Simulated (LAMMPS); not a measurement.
Symmetric tilt boundaries about [001] in CdSe (zinc blende) at 0 K, each the lowest of many starting structures.

Method: classical force field (static), pair style sw, file CdTeZnSeHgS0.sw; code LAMMPS.

| rotation (°) | energy | Σ | excess volume | plane |
|---|---|---|---|---|
| 14.3 | 0.709 J/m² | 65 | 0.13 Å | (810) |
| 22.6 | 0.811 J/m² | 13 | 0.22 Å | (510) |
| 28.1 | 0.826 J/m² | 17 | 0.25 Å | (410) |
| 36.9 | 0.785 J/m² | 5 | 0.30 Å | (310) |
| 43.6 | 0.874 J/m² | 29 | 0.33 Å | (520) |
| 46.4 | 0.890 J/m² | 29 | 0.32 Å | (730) |
| 53.1 | 0.804 J/m² | 5 | 0.37 Å | (210) |
| 59.5 | 0.966 J/m² | 65 | 0.35 Å | (740) |
| 67.4 | 1.01 J/m² | 13 | 0.37 Å | (320) |
| 73.7 | 1.04 J/m² | 25 | 0.53 Å | (430) |
| 79.6 | 1.05 J/m² | 61 | 0.50 Å | (650) |

Caution: in zinc blende a boundary also has a polarity, which the axes of the two grains fix. The cells aren't all stoichiometric: those of (810), (410) and (430) hold slightly more Cd than Se, and that of (210) more Se than Cd. The energy of an off-stoichiometric boundary depends on the chemical potentials chosen for Cd and Se, so these four values can't be ranked strictly against the others.
